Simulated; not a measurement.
zinc blende CdSe, (001) cell, strained to InP (CdSe held in this type, which need not be the stable form; held in plane at the lattice of InP): strain -3.80 and -3.80 % in plane, +5.07 % along the normal after relaxing.

```
CELL_PARAMETERS angstrom
      4.21475     0.00000     0.00000
      0.00000     4.21475     0.00000
      0.00000     0.00000     6.50994
ATOMIC_POSITIONS crystal
  Cd 0.00000 0.00000 0.00000
  Se 0.50000 0.00000 0.25000
  Cd 0.50000 0.50000 0.50000
  Se 0.00000 0.50000 0.75000
```

Levels used, each named beside its values: PBE (plane waves to 420 eV, PAW); r2SCAN (plane waves to 500 eV, PAW); PBE with spin-orbit coupling (plane waves to 420 eV, PAW); HSE06 (plane waves to 420 eV, PAW); HSE06 with spin-orbit coupling (plane waves to 420 eV, PAW). Geometries and values that name no level are of the first. Values not marked SOC have no spin–orbit coupling; PBE gaps are too small against experiment. Its k-point mesh 7×7×5, Fermi–Dirac width 0.01 eV. HSE06 ran on meshes of its own (5×5×3, 4×4×3); its edges and gaps are taken over the mesh and over extra points off it, mostly where PBE has its edges.

All levels ran on one geometry.

```csv
level,mesh,gap (eV),valence edge over the mean potential (eV),conduction edge (eV)
PBE,7×7×5,0.43,0.64,1.07
r2SCAN,7×7×5,0.91,0.35,1.25
HSE06,5×5×3,___,___,___
PBE+SOC,7×7×5,0.31,0.76,1.07
HSE06+SOC,4×4×3,___,___,___
```

Some entries are withheld; supply them.


- HSE06, gap (eV): 1.35
- HSE06, valence edge over the mean potential (eV): 0.07
- HSE06, conduction edge (eV): 1.42
- HSE06+SOC, gap (eV): 1.22
- HSE06+SOC, valence edge over the mean potential (eV): 0.21
- HSE06+SOC, conduction edge (eV): 1.43
